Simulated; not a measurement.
(AlAs)3/(GaAs)17 zinc blende (001) superlattice on AlAs

A (001) superlattice of 3 double layers of AlAs and 17 of GaAs (both in the zinc blende type), in-plane lattice that of AlAs; the cell holds Al3As20Ga17.

Values marked by level come from PBE (plane waves to 420 eV, PAW); HSE06 (plane waves to 420 eV, PAW). Geometries and values that name no level are of the first. Spin–orbit coupling is left out; PBE gaps are too small against experiment. Its k-point mesh 8×8×1, Fermi–Dirac width 0.01 eV. HSE06 ran on meshes of its own (4×4×1); its edges and gaps are taken over the mesh and over extra points off it, mostly where PBE has its edges.

* **period**: 57.51 Å
* **in-plane lattice vector**: 4.051 Å
* **PBE gap of the superlattice over the mesh and listed points off it**: 0.34 eV
* **HSE06 gap of the superlattice over the mesh and listed points off it**: 1.17 eV

```xyz
40
Lattice="4.0512 0.0000 0.0000 0.0000 4.0512 0.0000 0.0000 0.0000 57.5125" Properties=species:S:1:pos:R:3 pbc="T T T"
Al     0.0000     0.0000    -0.0027
As     2.0256     0.0000     1.4290
Al     2.0256     2.0256     2.8612
As     0.0000     2.0256     4.2934
Al     0.0000     0.0000     5.7251
As     2.0256     0.0000     7.1513
Ga     2.0256     2.0256     8.5954
As     0.0000     2.0256    10.0338
Ga     0.0000     0.0000    11.4717
As     2.0256     0.0000    12.9103
Ga     2.0256     2.0256    14.3493
As     0.0000     2.0256    15.7881
Ga     0.0000     0.0000    17.2272
As     2.0256     0.0000    18.6661
Ga     2.0256     2.0256    20.1052
As     0.0000     2.0256    21.5442
Ga     0.0000     0.0000    22.9832
As     2.0256     0.0000    24.4222
Ga     2.0256     2.0256    25.8613
As     0.0000     2.0256    27.3003
Ga     0.0000     0.0000    28.7393
As     2.0256     0.0000    30.1784
Ga     2.0256     2.0256    31.6174
As     0.0000     2.0256    33.0565
Ga     0.0000     0.0000    34.4955
As     2.0256     0.0000    35.9345
Ga     2.0256     2.0256    37.3736
As     0.0000     2.0256    38.8126
Ga     0.0000     0.0000    40.2516
As     2.0256     0.0000    41.6907
Ga     2.0256     2.0256    43.1296
As     0.0000     2.0256    44.5687
Ga     0.0000     0.0000    46.0076
As     2.0256     0.0000    47.4467
Ga     2.0256     2.0256    48.8856
As     0.0000     2.0256    50.3246
Ga     0.0000     0.0000    51.7632
As     2.0256     0.0000    53.2010
Ga     2.0256     2.0256    54.6394
As     0.0000     2.0256    56.0835
```
